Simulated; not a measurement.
Base system: BeTe in the zinc blende structure (space group F-43m, No. 216; a = 5.6637 Å).

(Cell as relaxed with PBE.)

Levels (PAW): PBE (420 eV, no SOC); r2SCAN (500 eV, no spin-orbit coupling).

Each level relaxes its own structure.

```csv
base,PBE,r2SCAN
volume per atom,22.71 Å³,22.63 Å³
lattice parameter a,10.703 bohr,10.690 bohr
band gap,2.03 eV,2.38 eV
```

One thing is altered: a fraction x = 0.333 of the Be sites is given to Sr, ordered in a cell of 6 atoms (starting symmetry I-4m2) and fully relaxed.

```json
[
 {"quantity": "deviation of the volume from the linear (Vegard-type) interpolation", "PBE": "-7.1 %", "r2SCAN": "…"},
 {"quantity": "shift of the gap caused by the change", "PBE": "-0.86 eV", "r2SCAN": "…"},
 {"quantity": "band gap", "PBE": "1.17 eV", "r2SCAN": "…"},
 {"quantity": "electron mass", "PBE": "0.21 mₑ along c, 0.27 mₑ across (at Γ)", "r2SCAN": "…"}
]
```

What does r2SCAN give?


- deviation of the volume from the linear (Vegard-type) interpolation, r2SCAN: -6.8 %
- shift of the gap caused by the change, r2SCAN: -0.83 eV
- band gap, r2SCAN: 1.54 eV
- electron mass, r2SCAN: 0.25 mₑ along c, 0.31 mₑ across (at Γ)

PBE's deviation of the volume from the linear lies 0.3 % below r2SCAN's; PBE's shift of the gap caused by the change lies 0.03 eV below r2SCAN's; PBE's band gap lies 0.375 eV below r2SCAN's. Neither level is exact; r2SCAN is the comparison here, not a measurement.

Each cell is one ordered arrangement of few atoms, which overstates ordering effects compared with a random alloy. Spin-orbit coupling, missing from the scalar runs, can matter with Te. Masses are band curvatures over ±0.01 Å⁻¹ around the edge. No phonon test of stability was made.
